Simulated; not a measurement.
**Pressure series in GaCuSe2**

Consider GaCuSe₂ in the chalcopyrite structure (space group I-42d, No. 122).

```yaml
crystal:
  lattice:
    - [-2.80414, 2.80414, 5.54875]
    - [2.80414, -2.80414, 5.54875]
    - [2.80414, 2.80414, -5.54875]
  atoms:
    - { symbol: Cu, position: [0.75000, 0.25000, 0.50000] }
    - { symbol: Cu, position: [0.00000, 0.00000, 0.00000] }
    - { symbol: Ga, position: [0.25000, 0.75000, 0.50000] }
    - { symbol: Ga, position: [0.50000, 0.50000, 0.00000] }
    - { symbol: Se, position: [0.12134, 0.12500, 0.49634] }
    - { symbol: Se, position: [0.62866, 0.62500, 0.50366] }
    - { symbol: Se, position: [0.37500, 0.87866, 0.00366] }
    - { symbol: Se, position: [0.87500, 0.37134, 0.99634] }
```

Cell and atoms are relaxed at each pressure.

Computed with r2SCAN (PAW; 500 eV plane waves; no spin-orbit coupling).

| variant | hole mass | width of the top valence band | band gap | lattice parameter a |
|---|---|---|---|---|
| base | 0.083 mₑ along c, 0.68 mₑ across (at Γ) | 0.93 eV | 0.57 eV | 5.608 Å |
| pressure 1.8 GPa | 0.094 mₑ along c, 0.64 mₑ across (at Γ) | 0.98 eV | 0.68 eV | 5.563 Å |
| pressure 4.2 GPa | 0.11 mₑ along c, 0.60 mₑ across (at Γ) | 1.05 eV | 0.82 eV | 5.510 Å |
| pressure 9 GPa | 0.12 mₑ along c, 0.54 mₑ across (at Γ) | 1.17 eV | 1.06 eV | 5.422 Å |
| pressure 18 GPa | 0.15 mₑ along c, 0.46 mₑ across (at Γ) | 1.36 eV | 1.45 eV | 5.297 Å |
| pressure 30 GPa | 0.17 mₑ along c, 0.40 mₑ across (at Γ) | 1.58 eV | 1.67 eV | 5.177 Å |
| pressure 45 GPa | – | 1.86 eV | 1.46 eV | 5.072 Å |

Load acts through the strain it causes; cell and atoms are relaxed under it. Effective masses come from finite differences of ±0.01 Å⁻¹. Whether these cells are dynamically stable was not tested. Competing high-pressure phases were not computed. The final runs are not spin-polarised.
